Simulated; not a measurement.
We consider TeO₂ (Pbca, No. 61), described by PBEsol-D3(BJ) (PAW).

Numerical settings: plane-wave cutoff 520 eV, 6×6×4 k mesh (along the axes of the cell as run), Fermi–Dirac smearing 0.01 eV, scalar-relativistic PAW data made under PBE.

The cell is scaled about its equilibrium volume:

Shape and atoms are relaxed at each volume.

```csv
V (Å³/atom),P (GPa),direct gap at Γ (eV)
13.842,2.36,2.027
14.130,1.08,2.007
14.419,0.01,2.015
14.707,-0.89,2.032
14.996,-1.59,2.056
```

The gap at Γ does not follow one straight line over these volumes.

Note: the volume lies 6 % below that of the published cell; the bulk modulus comes from volumes at which shape and atoms were relaxed.

Spin–orbit coupling is not included.
